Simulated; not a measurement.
## FeTeAs (space group P2_1/c, No. 14; non-magnetic; a cell from a computed database, its experimental status unchecked)

```xyz
12
Lattice="6.1418 0.0000 0.0000 0.0000 6.0358 0.0000 -2.5741 0.0000 5.6239" Properties=species:S:1:pos:R:3 pbc="T T T"
Fe     0.9936     5.9853     1.6485
Fe     2.5741     0.0504     3.9754
Fe     3.8611     2.9674     1.1634
Fe    -0.2934     3.0683     4.4604
Te    -0.0081     2.2309     2.0678
Te     3.5758     3.8049     3.5561
Te     4.8628     5.2488     0.7442
Te    -1.2951     0.7870     4.8797
As     1.7729     3.9301     0.9135
As     1.7949     2.1056     4.7104
As     3.0819     0.9123     1.8984
As     0.4858     5.1235     3.7254
```

Method: PBEsol/PAW, scalar-relativistic without spin-orbit coupling, earlier PAW set. Γ-centred 5×5×5 mesh, Fermi–Dirac width 0.05 eV.

```json
{
  "volume_per_atom": "17.37 Å³",
  "density": "8.23 g/cm³",
  "band_gap": "0.63 eV, indirect, Y₂ → E",
  "total_energy": "-5388.170 eV/atom (σ→0; compares only within this code and set-up)"
}
```

Spin-orbit coupling, missing from the scalar runs, can matter with Te. Stability against distortions was not tested. Seeded moments were not kept for the base. All final runs are without spin polarisation.
